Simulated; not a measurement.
Consider a (001) superlattice of 6 layers of NaI and 6 of KCl (both in the rock salt type), in-plane lattice that of NaI; the cell holds Na6I6K6Cl6. Offsets are the edge of KCl less that of NaI.

Levels used, each named beside its values: PBE (plane waves to 420 eV, PAW); HSE06 (plane waves to 420 eV, PAW). Geometries and values that name no level are of the first. No spin–orbit coupling; PBE gaps are too small against experiment; with elements this heavy it can move edges by tenths of an eV. Its k-point mesh 5×5×1, Fermi–Dirac width 0.01 eV. HSE06 ran on meshes of its own (4×4×3); its edges and gaps are taken over the mesh and over extra points off it, mostly where PBE has its edges.

Predict its period, gap and band alignment.


```
Property                                                                               Result
----------------------------------------------------------------------  ---------------------
period                                                                                38.69 Å
in-plane lattice vector                                                               4.617 Å
strain of bulk KCl held on this lattice, in plane and along the normal  +2.35 %, then -0.79 %
PBE gap of the superlattice over the mesh and listed points off it                    3.47 eV
valence offset, KCl less NaI (PBE)                                                   -1.57 eV
conduction offset, KCl less NaI (PBE)                                                -0.23 eV
alignment (PBE)                                                           type II (staggered)
valence offset, KCl less NaI (HSE06 edges on the PBE line-up)                        -1.85 eV
conduction offset, KCl less NaI (HSE06 edges on the PBE line-up)                     -0.24 eV
alignment (HSE06 edges on the PBE line-up)                                type II (staggered)
```
